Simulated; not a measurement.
C on the 1x1 (0001) surface of hexagonal WC (cut with top plane W), one in a 2x1 cell, energies for each (14.8 Å²). Energies are against an atom of graphite, without zero-point or thermal terms; each row is named by its start. No converged result for: 1 more start.

Host crystal: hexagonal WC, a metal or without a clear band gap (PBE).

Calculation: PBE (plane waves to 420 eV, PAW).

Slab: 15 atoms, 8.4 Å thick at the start under the adsorbate (thin: gaps and levels are the slab's own); k 6x12x1, smearing 0.1 eV, dipole-corrected; 6 atoms held, the rest relaxed; each run with such symmetry as its start has; no spin, no spin-orbit, no U, no dispersion correction.

A negative adsorption energy means that the adsorbate is more stable on the surface than in its reference. Starts that drift may end in the same place. Heights count from the host atoms within 0.3 Å of the top one.

| starting site | E_ads (eV) | height (Å) | nearest host atom (Å) | bonded to | Δ work function (eV) | lateral drift (Å) |
|---|---|---|---|---|---|---|
| over C at depth 1.4 Å | 0.66 | 1.13 | W 1.98 | 3 W | 1.00 | 0.1 |
| hollow W-W-W | 1.00 | 1.15 | W 1.95 | 3 W | 0.70 | 0.1 |
| bridge W-W (span 2.9 Å) | 0.66 | 1.13 | W 1.98 | 3 W | 1.00 | 0.9 |
